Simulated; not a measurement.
**AgI, thickness series**

Base system: AgI in the zinc blende structure (space group F-43m, No. 216; a = 6.628 Å). Axes: x, y, z lie along the cube axes.

Free-standing slabs (2 atom(s) a layer) normal to [110] with 15 Å of vacuum; in-plane cell held at bulk.

Calculations: PBE, no spin-orbit coupling.

Notes on the quantities. excess energy per area of both faces: slab less bulk energy over the cell's area: twice a surface energy.

| change | shortest interatomic distance | band gap | excess energy per area of both faces |
|---|---|---|---|
| base | 2.870 Å | 1.34 eV | – |
| 1 layer | 2.621 Å | 2.70 eV | – |
| 2 layers | 2.765 Å | 2.17 eV | 0.13 J/m² |
| 3 layers | 2.787 Å | 1.96 eV | 0.14 J/m² |
| 4 layers | 2.778 Å | 1.83 eV | 0.15 J/m² |
| 5 layers | 2.774 Å | 1.73 eV | 0.15 J/m² |
| 6 layers | 2.777 Å | 1.66 eV | 0.15 J/m² |
| 7 layers | 2.775 Å | 1.61 eV | 0.15 J/m² |

The excess energy carries the mismatch between the slab's and the bulk's meshes. With I present, leaving out spin-orbit coupling can change the band edges. No phonon test of stability was made.
